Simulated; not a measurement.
# How the lattice parameter a of InAs (Fm-3m, No. 225; start mp-21391; another space group than a measured phase of this formula) moves with the method

No measured value is used here.

```csv
level (code),value (Å)
LDA,5.601
PBE,5.751
PBE-D3(BJ),5.671
r²SCAN,5.683
r²SCAN-D4,5.659
```

LDA, PBE, PBE-D3(BJ), r²SCAN, r²SCAN-D4: the relaxation could not lower the start's symmetry, so the cell can be a saddle point above a distorted one. The program's density-functional and Hartree–Fock values are scalar-relativistic unless marked +SOC, with PAW data made under PBE.

A start named mp-… is a Materials Project structure, which can be a computed phase never made.

The program is a first-principles code.
